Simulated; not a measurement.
Results of LDA (plane waves, PAW) for antifluorite K2O.

Numerical settings: plane-wave cutoff 520 eV, 10×10×10 k mesh, Fermi–Dirac smearing 0.01 eV, scalar-relativistic PAW data made under PBE.

The cell has the measured lattice parameters. Conventional cell: a = 6.4401 Å, b = 6.4401 Å, c = 6.4401 Å, α = 90.00°, β = 90.00°, γ = 90.00°.

```yaml
crystal:
  lattice:
    - [0.00000, 3.22005, 3.22005]
    - [3.22005, 0.00000, 3.22005]
    - [3.22005, 3.22005, 0.00000]
  atoms:
    - { symbol: K, position: [0.25000, 0.25000, 0.25000] }
    - { symbol: K, position: [0.75000, 0.75000, 0.75000] }
    - { symbol: O, position: [0.00000, 0.00000, 0.00000] }
```

Question: List the 11 lowest band energies at Γ above −25 eV (eV, relative to the valence band maximum), grouping those that round alike.

Answer: At Γ: -14.02, -13.08 (×3), -12.40 (×3), -0.48 (×3), 1.61.

Note: cell and atoms aren't relaxed at this level (pressure -3.5 GPa).

The program is an electronic-structure code.
